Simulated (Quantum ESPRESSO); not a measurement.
Quantum ESPRESSO run on Y (P6_3/mmc, 4 atoms in the cell): self-consistent single point.

Computed with PBE, PSlibrary PAW (PBE) pseudopotentials (plane waves; Quantum ESPRESSO).

```xyz
4
Lattice="3.5662 0.0000 0.0000 -1.7831 3.0884 0.0000 0.0000 0.0000 11.4742" Properties=species:S:1:pos:R:3 pbc="T T T"
Y      0.0000     0.0000     0.0000
Y      0.0000     0.0000     5.7371
Y      0.0000     2.0589     2.8686
Y      1.7831     1.0295     8.6057
```

Reference input (self-consistent single point, DFT, PBE, plane waves, PSlibrary PAW (PBE) pseudopotentials): ecutwfc = 45 Ry; ecutrho = 315 Ry; occupations = smearing; smearing = mp; degauss = 0.0147 Ry; potentials = {Y: Y.pbe-spn-kjpaw_psl.1.0.0.UPF}; K_POINTS = automatic 12 12 3 0 0 0; conv_thr = 1e-09 Ry; mixing_beta = 0.7. This run's input differs from it in these lines:

```diff
@@ -13,5 +13,3 @@
  ecutrho = 315,
- occupations = 'smearing',
- smearing = 'mp',
- degauss = 0.0147,
+ occupations = 'tetrahedra_lin',
 /
```

Output, abridged:

```
     Self-consistent Calculation

     iteration #  1     ecut=    45.00 Ry     beta= 0.70

     Threshold (ethr) on eigenvalues was too large:
     Diagonalizing with lowered threshold

     total energy              =   -1130.39478467 Ry
     estimated scf accuracy    <       0.02153755 Ry

     iteration #  2     ecut=    45.00 Ry     beta= 0.70

     total energy              =   -1130.39673842 Ry
     estimated scf accuracy    <       0.00427157 Ry

     iteration #  3     ecut=    45.00 Ry     beta= 0.70

     total energy              =   -1130.39509951 Ry
     estimated scf accuracy    <       0.03014120 Ry

   [... 6 blocks of this kind left out ...]

     iteration # 10     ecut=    45.00 Ry     beta= 0.70

     total energy              =   -1130.39878761 Ry
     estimated scf accuracy    <          5.7E-09 Ry

     iteration # 11     ecut=    45.00 Ry     beta= 0.70
     End of self-consistent calculation

     the Fermi energy is    10.0078 ev

!    total energy              =   -1130.39878761 Ry
     estimated scf accuracy    <          1.4E-10 Ry

     convergence has been achieved in  11 iterations

     Forces acting on atoms (cartesian axes, Ry/au):

     atom    1 type  1   force =     0.00000000    0.00000000    0.00000000
   [... zero for the other atoms too ...]

     Total force =     0.000000     Total SCF correction =     0.000000

          total   stress  (Ry/bohr**3)                   (kbar)     P=       11.01
   0.00007466  -0.00000000   0.00000000           10.98       -0.00        0.00
  -0.00000000   0.00007466   0.00000000           -0.00       10.98        0.00
   0.00000000   0.00000000   0.00007527            0.00        0.00       11.07

   JOB DONE.
```

The run converged in 11 iterations. Against the reference run the free energy goes up by 9.6 meV/atom and the pressure goes from 0.99 to 1.10 GPa. Both runs use the same cell and k-mesh, so these shifts are numerical: they come from integrating over the Brillouin zone with linear tetrahedra instead of Methfessel–Paxton smearing, and they depend on the mesh. Quantum ESPRESSO also warns in this run that forces and stresses with tetrahedra are not recommended, so the 1.10 GPa should be treated with caution.

The starting cell was generated: these elements placed on a structure prototype, without a prior relaxation; it need not be a known phase or ordering of this composition. Its lattice was rescaled by a random factor within 2.5 % of one.

Cost on one core of a shared machine: a little over a minute.
